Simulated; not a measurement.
Given:

```
CELL_PARAMETERS angstrom
      3.22106     0.00000     0.00000
     -1.61053     2.78952     0.00000
      0.00000     0.00000     6.76586
ATOMIC_POSITIONS crystal
  S  0.66667 0.33333 0.28595
  Si 0.33333 0.66667 0.50000
  S  0.66667 0.33333 0.71405
```

No spin polarisation.

Calculations: r2SCAN+rVV10 (PAW; 500 eV plane waves; no spin-orbit coupling). k-mesh 17×17×7 (Γ-centred); smearing 0.05 eV (Fermi–Dirac).

Q: Predict the gap character and band gap.

A: The gap character (in this cell's own zone, which can be folded) comes out as indirect, Γ → M and the band gap is 0.22 eV.

Stability against distortions was not tested. The cell was made from SiS2 in the 2H-MoS2 type structure (space group P6_3/mmc, No. 194; a hypothetical phase, not in the database extracts checked; layered, stacked along the Cartesian z axis) by this change: the layers are restacked (one layer a cell, next layer not shifted, start P-6m2; a/√3 is a third of the long diagonal of a hexagonal layer's cell, and shifts in brackets are in units of the in-plane vectors) and relaxed. A zero or small gap of SiS2 can be the functional's error rather than a property of the material.
